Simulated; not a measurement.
Output of an unnamed-code run (abridged):

```
WARN output.stress: scf.convergence.dr2_threshold = 1e-7 eV (the SCF's general default) is looser than the 6e-10 eV advised for a printed stress (1e-10 eV for …
WARN output.stress: scf.exx.energy_threshold = 1e-6 eV is looser than the 6e-8 eV advised for a stress under a hybrid functional (1e-8 eV for each atom of the …
WARN dft: RAYON_NUM_THREADS=1 ignored (pool sized by the plan → 1); use --threads N
Pseudopotentials: kind: paw
Pseudopotential: Si, paw, valence charge 4
Pseudopotential: Se, paw, valence charge 16
Crystal: 6 atoms, lattice volume = 198.259 Å³
Basis set: ecut = 420 eV, 3825 PW (Γ), exchange–correlation on 90×90×90 points (8 copies of the dense FFT grid, shifted against one another)
Bands: 44, of which v1, the nominal top of the filled ones, is band 36 counted from 1 (35 counted from 0)
Symmetry: 8 space group operations
Space group: Ibam (ITA 72), of the structure as read, at distance tolerance 5.8e-5 Å
k-points: 8 of 27
PAW frozen core: Si, regenerated for the run's functional, and the local potential with it
PAW frozen core: Se, regenerated for the run's functional, and the local potential with it
Initial density: superposition of atomic densities (neutral atoms: chi_scale 0, normalization atom), corrected by the library's trained network
Initial wavefunctions: pseudopotential atomic-orbital guess
Eigensolver: davidson
Functional: x = pbe(κ = 0.804, μ = 0.2195149727645171), c = pbe(β = 0.06672455060314922), warm-up for x = 0.75 pbe(κ = 0.804, μ = 0.2195149727645171) + 0.25 exact, c = pbe(β = 0.06672455060314922)
   [... inner SCF lines left out ...]
SCF 1 stopped early in 3 iterations: F = -23150.636078 eV  dr2 = 9.34e-5
Functional: x = 0.75 pbe(κ = 0.804, μ = 0.2195149727645171) + 0.25 exact, c = pbe(β = 0.06672455060314922)
Exchange kernel: α = 0.2500, full range, Wigner–Seitz truncation, v(0) = 10598.3053 eV·Å³, q-mesh 3×3×3, nearest image of the exchange supercell L = 18.02 Å, …
SCF 2 stopped early in 8 iterations: F = -23157.738027 eV  dr2 = 1.92e-6
hybrid outer 1: dexx = +2.537e-2 eV, tail = 2.94e-4 eV
Exchange kernel: α = 0.2500, full range, Wigner–Seitz truncation, v(0) = 10598.3053 eV·Å³, q-mesh 3×3×3, nearest image of the exchange supercell L = 18.02 Å, …
SCF 3 converged in 7 iterations: F = -23157.738777 eV  dr2 = 9.19e-10
hybrid outer 2: dexx = +3.174e-6 eV, tail = 1.19e-7 eV, Δε = 2.14e-3 eV (about 1.08e-4 eV left of the loop's levels), ΔF = 8.17e-3 eV/Å (tail 1.84e-3)
Exchange kernel: α = 0.2500, full range, Wigner–Seitz truncation, v(0) = 10598.3053 eV·Å³, q-mesh 3×3×3, nearest image of the exchange supercell L = 18.02 Å, …
SCF 4 converged in 2 iterations: F = -23157.738777 eV  dr2 = 2.93e-10
hybrid outer 3: dexx = +1.290e-9 eV, tail = 7.73e-10 eV, Δε = 3.44e-5 eV (about 6.53e-6 eV left of the loop's levels), ΔF = 1.38e-4 eV/Å (tail 1.48e-4)
hybrid SCF converged: 3 outer / 17 inner (+3 warm-up), last move |dexx| = 1.29e-9 eV, tail = 7.73e-10 eV
Stability not checked (fock_operator)
Free energy (F): -23157.738777 eV
Frozen-core exchange: fock
Harris-Foulkes:  -23157.738777 eV  (|F-HF|=1.09e-11)
Internal energy: -23157.738777 eV  (E = F + TS)
E sigma→0 (E₀):  -23157.738777 eV
Fermi energy:    3.899913 eV
--- Per-component energies (eV) ---
  E_band       = -2056.691778
  E_kinetic    = 549.299073
  E_local      = -12206.570297  (includes V_loc(G=0)·N_el)
  E_nonlocal   = -2336.393544
  E_hartree    = 5889.534760
  E_xc         = -404.641370
  E_vxc        = -373.816471  (∫ρ·V_xc dr)
  E_exx        = -313.936096  (= α·E_x^exact, valence–valence)
  E_paw        = -8477.117314  (= ΣΔE_a)
  E_vpaw       = 1159.594005  (= ΣTr[D̂ρ^β])
  E_aug_tail   = -0.002299  (compensation charges beyond the density's cutoff)
  E_ewald      = -5853.416156
  E_core_change = -4.495534  (= ΣΔE_core)
  E_smearing   = -0.000000  (= −TS)
  E_closure    = 0.000000  (closes the sum)
  Σ components = -23157.738777   (vs F -23157.738777, Δ=-3.64e-12)
--- Forces (eV/Å), atoms counted from 1 ---
  atom   1  Si     0.00000000     0.00000000    -0.00000000
  atom   2  Si     0.00000000     0.00000000     0.00000000
  atom   3  Se    -0.66119694     0.62748177     0.00000000
  atom   4  Se     0.66119694    -0.62748177    -0.00000000
  atom   5  Se    -0.66119694    -0.62748177    -0.00000000
  atom   6  Se     0.66119694     0.62748177     0.00000000
  max |Σ_I F_I| component: 0.00e0 eV/Å
--- Stress (GPa, compression-positive) ---
       -2.638201      -0.000000      -0.000000
       -0.000000      -2.128041      -0.000000
       -0.000000      -0.000000      -3.615596
  P = ⅓ Tr σ = -2.7939 GPa (-27.939 kbar)
  The stress holds the Pulay correction. Without it, at fixed plane waves, as pw.x and ABINIT print it: P = -2.8076 GPa
--- Band table (eV; the first three rows and the last of 8) ---
  k-point 0: bands = ["-48.5290", "-48.5289", "-48.5289", "-48.5286", "-48.5219", "-48.5218", "-48.5214", "-48.5214", "-48.3938", "-48.3938", "-48.3937", "-48.3937", "-48.3543", "-48.3543", "-48.3543", "-48.3542", "-48.3285", "-48.3285", "-48.3282", [...]
  k-point 1: bands = ["-48.5291", "-48.5289", "-48.5288", "-48.5286", "-48.5220", "-48.5218", "-48.5214", "-48.5214", "-48.3938", "-48.3938", "-48.3937", "-48.3937", "-48.3543", "-48.3543", "-48.3543", "-48.3542", "-48.3285", "-48.3285", "-48.3282", [...]
  k-point 2: bands = ["-48.5290", "-48.5288", "-48.5288", "-48.5287", "-48.5219", "-48.5219", "-48.5214", "-48.5214", "-48.3938", "-48.3938", "-48.3937", "-48.3937", "-48.3543", "-48.3543", "-48.3543", "-48.3542", "-48.3285", "-48.3285", "-48.3282", [...]
  k-point 7: bands = ["-48.5292", "-48.5288", "-48.5288", "-48.5287", "-48.5220", "-48.5219", "-48.5214", "-48.5214", "-48.3938", "-48.3938", "-48.3937", "-48.3937", "-48.3543", "-48.3543", "-48.3543", "-48.3542", "-48.3285", "-48.3285", "-48.3282", [...]
```

The structure:

```xyz
6
Lattice="-3.4153 4.8327 3.0030 3.4153 -4.8327 3.0030 3.4153 4.8327 -3.0030" Properties=species:S:1:pos:R:3 pbc="T T T"
Si     0.0000     0.0000     4.5045
Si     0.0000     0.0000     1.5015
Se     1.2928    -1.2213     3.0030
Se     2.1225     6.0541     0.0000
Se     1.2928     1.2213     0.0000
Se     2.1225     3.6114     3.0030
```

Question: What input produced this log?

Answer: Other spellings and defaults could give the same log, and not every line can be read from it. The input that was run (DFT, PBE0, plane waves, default PAW files made with PBE):

Unnamed-code input:
```yaml
crystal:
  lattice:
    - [-3.41530100, 4.83272500, 3.00297300]
    - [3.41530100, -4.83272500, 3.00297300]
    - [3.41530100, 4.83272500, -3.00297300]
  atoms:
    - { symbol: Si, position: [0.75000000, 0.75000000, 0.00000000] }
    - { symbol: Si, position: [0.25000000, 0.25000000, 0.00000000] }
    - { symbol: Se, position: [0.37364000, 0.68927000, 0.06291000] }
    - { symbol: Se, position: [0.62636000, 0.31073000, 0.93709000] }
    - { symbol: Se, position: [0.12636000, 0.18927000, 0.31563000] }
    - { symbol: Se, position: [0.87364000, 0.81073000, 0.68437000] }
basis:
  ecutwfc: 420.0
kpoints:
  mp_grid: { grid: [3, 3, 3] }
hamiltonian:
  xc: pbe0
  pseudopotentials: { kind: paw }
scf:
  occupations: { method: fermi_dirac, width: 0.05 }
output:
  forces: true
  eigenvalues: true
  stress: true
```

The starting cell comes from a database of computed structures (which also holds hypothetical and non-ambient phases and stackings), without a prior relaxation at this level. Its lattice was rescaled by a random factor within 2.5 % of one. The unnamed code's pressure includes its estimate of the finite-basis (Pulay) stress. Another mesh or the band path of this cell gives a smaller gap, so a gap taken from the levels on this 3×3×3 mesh is not converged.

The unnamed code is an electronic-structure program.
